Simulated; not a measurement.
The parent structure is WC (space group P-6m2, No. 187; relaxed with 0.1 eV smearing).

```xyz
2
Lattice="2.9225 0.0000 0.0000 -1.4612 2.5309 0.0000 0.0000 0.0000 2.8462" Properties=species:S:1:pos:R:3 pbc="T T T"
W      0.0000     0.0000     0.0000
C      0.0000     1.6873     1.4231
```

Cartesian axes are those of the cell as printed.

All numbers come from PBE (plane waves to 420 eV, PAW, scalar-relativistic without spin-orbit coupling).

Strains are applied to the cell and any free atomic positions relax.

One change was made to it. Results:

| quantity | base | after |
|---|---|---|
| pressure (mean of the normal stresses, compression positive) | 0.0 GPa | 0.7 GPa |
| shortest interatomic distance | 4.171 bohr | 4.102 bohr |
| energy relative to the base (free energy F) | 0 meV/atom | +16 meV/atom |

### Question
Name the change that was made.
(A) tensor shear ε_xz = +1.43 %
(B) tensor shear ε_xz = +0.57 %
(C) tensor shear ε_xz = +2.00 %
(D) tensor shear ε_xz = +1.14 %
(E) tensor shear ε_xz = +0.86 %

### Answer
C, tensor shear ε_xz = +2.00 %. For comparison, the energy relative to the base in the other runs: tensor shear ε_xz = +1.43 % gives +8.0 meV/atom; tensor shear ε_xz = +0.57 % gives +1.3 meV/atom; tensor shear ε_xz = +0.86 % gives +2.9 meV/atom; tensor shear ε_xz = +1.14 % gives +5.1 meV/atom.

Whether these cells are dynamically stable was not tested. The final runs are not spin-polarised.

The program is an electronic-structure code.
